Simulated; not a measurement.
**How far PBE and r2SCAN part for Ag, biaxial strain −4.84 %, plane normal [001], relaxed out of plane**

Base system: Ag in the fcc (Cu type) structure (space group Fm-3m, No. 225; a = 4.1489 Å; relaxed with 0.1 eV smearing). Axes: x, y, z lie along the cube axes.

(Cell as relaxed with PBE.)

Levels (PAW, earlier PAW set): PBE (420 eV, no spin-orbit coupling); r2SCAN (500 eV, spin-orbit coupling left out).

Each level relaxes its own structure.

```
base                      PBE    r2SCAN
-------------------  --------  --------
volume per atom      17.85 Å³  17.29 Å³
lattice parameter a   4.149 Å   4.105 Å
band gap                 zero      zero
```

Now apply this change: compressive biaxial strain of 4.84 % in the plane normal to [001], as in epitaxy on a mismatched substrate; the out-of-plane cell vector and the atoms relax.

```tsv
quantity	PBE	r2SCAN
ratio −ε⊥/ε∥	1.40	1.45
energy relative to the base (free energy F)	+27 meV/atom	+30 meV/atom
shortest interatomic distance	2.792 Å	2.762 Å
mean in-plane stress (compression positive)	+5.9 GPa	+6.4 GPa
```

PBE's ratio −ε⊥/ε∥ lies 0.05 below r2SCAN's; PBE's energy relative to the base lies 2.4 meV/atom below r2SCAN's; PBE's shortest interatomic distance lies 0.030 Å above r2SCAN's (1.1 %); PBE's in-plane stress lies 0.5 GPa below r2SCAN's. Neither level is exact; r2SCAN is the comparison here, not a measurement.

No phonon test of stability was made.
